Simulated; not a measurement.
```xyz
32
Lattice="-4.5880 4.4596 4.7653 4.3188 -4.6936 4.7342 4.8026 4.9036 -4.9942" Properties=species:S:1:pos:R:3 pbc="T T T"
Ge     4.8707     2.6677    -2.7000
C      4.4262     0.6950    -0.5505
C      4.3436    -2.1276     2.5413
Si     2.3646     4.2806    -2.8666
C     -0.0317    -0.1474    -0.0082
C      2.2914     2.3140    -0.3747
C      2.9346     0.1349     2.1728
Si     4.5446     2.4266     2.4427
C      1.9416    -2.5043     4.5277
Ge     0.3039     4.6798    -0.2364
Si     0.0685     2.2382     2.3561
C      2.2025     4.8784     2.0125
Si     0.0184    -0.3811     4.7711
Si     2.4619     2.3654     4.4516
Si    -2.4822     4.5518     2.7140
Ge    -2.3734     2.3469     5.1370
C      0.9835    -1.6080     3.8098
Si     5.6157     1.3195     0.7162
C      1.2987     3.2117    -1.3776
Ge    -1.3610     0.9138     3.5135
Ge     1.4096     0.9889     1.0196
Si     3.1479     3.5282     0.9958
C      3.4810     1.0567     3.2665
C     -3.6457     3.4534     3.8812
Ge    -1.3260     3.3828     0.9811
C      1.3451     5.7881     1.1073
Si     1.0774     3.9733     3.3460
Si     3.2027    -3.5448     3.5200
Si     0.8670     1.3542     6.0412
C      3.9020     3.7624    -4.0586
C      3.2005     1.1991    -0.9744
C      3.3171    -1.1622     1.8852
```

All values below come from PBE (plane waves to 420 eV, PAW). Spin–orbit coupling is left out; PBE gaps are too small against experiment. Its k-point mesh 3×3×3, Fermi–Dirac width 0.01 eV.

Give the composition and order of this alloy cell, and its volume, bond lengths and gap.

A 32-atom cell of (Si,Ge,C) started in the diamond structure, site fractions Si 0.344, Ge 0.188, C 0.469, short-range order 0.00 among the nearest mixed sites (0 is random, a negative value favours unlike neighbours), space group P1 at the end, its cell sheared by up to 3° against the end member's.
The volume per atom comes out as 12.65 Å³, the C–Si bonds (within 1.22 times the sum of covalent radii) comes out as 1.966 Å on average, from 1.833 to 2.120 (20) and the C–Ge bonds (within 1.22 times the sum of covalent radii) comes out as 2.040 Å on average, from 1.879 to 2.116 (13). The C–C bonds (within 1.22 times the sum of covalent radii) is 1.542 Å on average, from 1.383 to 1.672 (11) and the Si–Si bonds (within 1.22 times the sum of covalent radii) comes out as 2.325 Å on average, from 2.238 to 2.468 (9). The check of the structure type is not passed: over a tenth of the atoms count other neighbours than the ideal type within 1.2 times their shortest bond (scaled by covalent radii), so no mixing enthalpy is given and the PBE gap over the mesh and listed points off it comes out as 0.31 eV.
